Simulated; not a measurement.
Input and output of a zone-centre phonon calculation for SiMo₃ (Pm-3n, 8 atoms in the cell).

Computed with LDA (PW92), PAW files made with PBE (plane waves).

```
CELL_PARAMETERS angstrom
      4.88970     0.00000     0.00000
      0.00000     4.88970     0.00000
      0.00000     0.00000     4.88970
ATOMIC_POSITIONS crystal
  Si 0.50000 0.50000 0.50000
  Si 0.00000 0.00000 0.00000
  Mo 0.00000 0.50000 0.25000
  Mo 0.00000 0.50000 0.75000
  Mo 0.25000 0.00000 0.50000
  Mo 0.75000 0.00000 0.50000
  Mo 0.50000 0.25000 0.00000
  Mo 0.50000 0.75000 0.00000
```

Reference input (self-consistent single point, DFT, PBE, plane waves, PAW files): basis.ecutwfc = 30.9 Ry; kpoints.mp_grid.grid = 5 5 5; hamiltonian.xc = pbe; hamiltonian.pseudopotentials = {kind: paw} (the program's default PAW files); scf.occupations.method = fermi_dirac; scf.occupations.width = 0.01 Ry. This run's input differs from it in these lines:

Input:
```diff
@@ -20,3 +20,3 @@
 hamiltonian:
-  xc: pbe
+  xc: lda
   pseudopotentials: { paw: { folder: ./paw }, kind: paw }
@@ -24,6 +24,4 @@
   occupations: { method: fermi_dirac, width: 0.01 Ry }
-output:
-  forces: true
-  eigenvalues: true
-  stress: true
+phonons:
+  method: dfpt
```

Output (repeated stretches shortened):

```
SCF iter   1: F=—  HF=-30282.361205 eV  |F-HF|=—  |Δ(HF+E_count)|=         —  Δρ=1.00e-1  dr2=1.39e1  ethr=3.10e-3  ⟨swp⟩=5.6  Hψ=5497  notcnv=0
all-band conjugate gradients solve this SCF's bands
preconditioner: auto → Kerker (q_TF=auto, 2.621 Å⁻¹)
SCF iter   2: F=—  HF=-30278.718828 eV  |F-HF|=—  |Δ(HF+E_count)|=    3.64e0  Δρ=5.16e-2  dr2=3.35e0  ethr=3.10e-3  ⟨swp⟩=3.1  Hψ=3479  notcnv=0
   [... lines left out ...]
SCF iter   9: F=—  HF=-30277.635872 eV  |F-HF|=—  |Δ(HF+E_count)|=  1.02e-10  Δρ=8.59e-8  dr2=1.11e-11  ethr=1.00e-12  ⟨swp⟩=4.8  Hψ=6771  notcnv=0
SCF iter  10: F=-30277.635872 eV  HF=-30277.635872 eV  |F-HF|=0.00e0  |Δ(HF+E_count)|=  7.28e-12  Δρ=1.14e-8  dr2=1.09e-13  ethr=1.00e-12  ⟨swp⟩=5.0  Hψ=5029  notcnv=0
the search or the solves at the SCF's close seem to have found levels that the self-consistency loop had missed (the run counts 1) …
SCF 1 converged in 10 iterations: F = -30277.635872 eV  dr2 = 1.09e-13
DFPT response loops at Γ: preconditioner auto → Kerker (q_TF=auto, 2.621 Å⁻¹) (partly filled bands, converged f_vac=0.000) …
Free energy (F): -30277.635872 eV
Internal energy: -30277.423693 eV  (E = F + TS)
E sigma→0 (E₀):  -30277.529782 eV
Entropy (-TS):   -0.212178 eV (-26.522 meV/atom)
Fermi energy:    19.439686 eV
--- Phonons (Γ-DFPT): 3 representative perturbations + reference, on 27 of 125 k-points (Σ response iterations 11) ---
  k mesh reduced under 4 symmetry operations, with k and −k counted as one. Each operation leaves every solved displacement unchanged or reverses it
  ASR residual: 1.361e-3 → 0.000e0 eV/Å²; symmetrization residual: 1.340e-6 eV/Å²
  ASR residual per site (eV/Å²): 3.49e-6 3.49e-6 1.36e-3 1.36e-3 1.36e-3 1.36e-3 1.36e-3 1.36e-3
  Γ frequencies (cm⁻¹): 0.00 0.00 0.00 141.49 141.49 141.49 182.98 182.98 182.98 201.69 201.69 201.69 210.84 210.84 210.84 279.86 293.15 293.15 295.79 295.79 295.79 318.55 318.55 318.55
  non-analytic LO–TO correction: not included (Born effective charges unavailable; polar crystals: no LO–TO splitting at Γ)
```

The run converged in 10 iterations. 

Summary of the result:
| Quantity | Value |
|---|---|
| Free energy E − TS (on the zero of these files) | -30277.6359 eV |
| Fermi level (on the code's own zero) | 19.44 eV |
| Zone-centre frequencies (cm⁻¹; negative means imaginary) | 0, 0, 0, 141, 141, 141, 183, 183, 183, 202, 202, 202, 211, 211, 211, 280, 293, 293, 296, 296, 296, 319, 319, 319 |

The starting cell comes from a database of computed structures (which also holds hypothetical and non-ambient phases and stackings), without a prior relaxation at this level. Spin polarisation is off.

Cost on one core of a shared machine: roughly 50 s.
